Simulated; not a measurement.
Cell and atoms of amorphous Hf$_{18}$O$_{36}$Ag:

```
CELL_PARAMETERS angstrom
      8.98055     0.00000     0.00000
      0.00000     8.98055     0.00000
      0.00000     0.00000     8.98055
ATOMIC_POSITIONS crystal
  Hf 0.12945 0.58351 0.59558
  Hf 0.23712 0.96236 0.56536
  Hf 0.94370 0.03078 0.87631
  Hf 0.66693 0.88300 0.11308
  Hf 0.85654 0.96417 0.50851
  Hf 0.06200 0.33159 0.33343
  Hf 0.84156 0.34323 0.69807
  Hf 0.38424 0.13974 0.32470
  Hf 0.98037 0.61206 0.00670
  Hf 0.33164 0.72140 0.91528
  Hf 0.72110 0.71598 0.75740
  Hf 0.76653 0.63690 0.36989
  Hf 0.50966 0.39972 0.89737
  Hf 0.53825 0.05593 0.74619
  Hf 0.18910 0.27172 0.97516
  Hf 0.72270 0.23711 0.21764
  Hf 0.50332 0.44732 0.52731
  Hf 0.31827 0.70498 0.28664
  O  0.55932 0.06806 0.19671
  O  0.89292 0.80715 0.88380
  O  0.31562 0.45717 0.63568
  O  0.87075 0.15715 0.38519
  O  0.00649 0.25900 0.82955
  O  0.18245 0.52279 0.35791
  O  0.92455 0.71820 0.52093
  O  0.43646 0.08333 0.55116
  O  0.31848 0.47518 0.97470
  O  0.46015 0.76525 0.10690
  O  0.40145 0.19713 0.88248
  O  0.03514 0.97388 0.65926
  O  0.66959 0.87402 0.61037
  O  0.70507 0.54186 0.58100
  O  0.52124 0.61524 0.36941
  O  0.31151 0.92731 0.32576
  O  0.59890 0.31415 0.70147
  O  0.17242 0.71445 0.09752
  O  0.18375 0.16997 0.45212
  O  0.13061 0.05059 0.98826
  O  0.65248 0.36088 0.05097
  O  0.78214 0.11156 0.71056
  O  0.52383 0.62058 0.82126
  O  0.83668 0.43069 0.30524
  O  0.03120 0.40600 0.09136
  O  0.13553 0.64477 0.81400
  O  0.26151 0.74414 0.51695
  O  0.84138 0.52094 0.83624
  O  0.80261 0.68029 0.13285
  O  0.61995 0.89745 0.89061
  O  0.74848 0.86660 0.32935
  O  0.54591 0.30007 0.36571
  O  0.99836 0.40086 0.55375
  O  0.34689 0.90283 0.76726
  O  0.24550 0.25255 0.19250
  O  0.81395 0.06976 0.06786
  Ag 0.05172 0.95069 0.23139
```

Methods: PBE, scalar-relativistic without spin-orbit coupling; r2SCAN, scalar-relativistic without spin-orbit coupling; HSE06, scalar-relativistic without spin-orbit coupling. Neutral PBE cell, which sets geometry, pressure and energy: sampling: a 2×2×2 Γ-centred mesh; Fermi-Dirac width 0.02 eV; collinear spin, started from a total moment of 1 μB. In the spin-polarised cell the level spacing at the Fermi energy can part levels of unlike spin. Exact exchange is cut at the faces of this 9 Å cell, which leaves hybrid gaps a finite-size error.

A CHGNet melt-quench gave the starting glass, which DFT then relaxed. O atoms were pushed apart under 1.9 Å during the dynamics, to hinder bonds among them. The hot cell started wider than the set density and was brought back towards it in steps. It is the lowest in DFT energy of 2 quenches. It is a model cell: composition and starting density were chosen by hand, and all elements were melted together. No dispersion term was used. Its density started from a set value of 9.04 and ended at 8.93 g/cm³. Cooling (nominally 380 K/ps over its main leg) ran many orders faster than in experiment, which tends to leave more defects and strain. Values belong to this one cell and scatter from quench to quench. The volume was free in the relaxation, at fixed shape.

Give the pressure and the spacing of the highest filled and lowest empty levels.


Pressure on a 2×2×2 Γ-centred mesh: 0.13 GPa
Largest force and stress component on that mesh (the relaxation ran on the zone centre alone): 0.20 eV/Å and 1.4 GPa
Level spacing at the Fermi energy on a 2×2×2 Γ-centred mesh (PBE): 0.22 eV
Level spacing at the Fermi energy at the zone centre (PBE): 0.46 eV
Level spacing at the Fermi energy at the zone centre (r2SCAN): 0.76 eV
Level spacing at the Fermi energy at the zone centre (HSE06): 1.30 eV
Net moment: 1.00 μB

At PBE and the zone centre, how localised are the states just below and above the Fermi level (participation number: the atoms over which a state spreads)?

The highest filled state is spread over 8.3 atoms' worth, largest on Ag55, with weights by element (charge in smoothed Voronoi cells) O 0.44, Ag 0.30, Hf 0.26. The lowest empty state is spread over 9.8 atoms' worth, largest on Ag55, with weights by element (charge in smoothed Voronoi cells) O 0.45, Ag 0.28, Hf 0.27.

The PBE spacing falls from 0.46 eV at the zone centre to 0.22 eV on the 2×2×2 mesh, so it is a value of this cell and mesh.

Cut-offs for bonds: Hf-Hf 3.34 Å, Hf-O 2.56 Å, Hf-Ag 3.27 Å, O-O 1.58 Å, O-Ag 2.53 Å, Ag-Ag 3.19 Å. Two cations that share two anions don't count as bonded, nor two that share one unless they lie closer than Hf-Hf 3.25 Å, Hf-Ag 3.18 Å, Ag-Ag 3.10 Å.
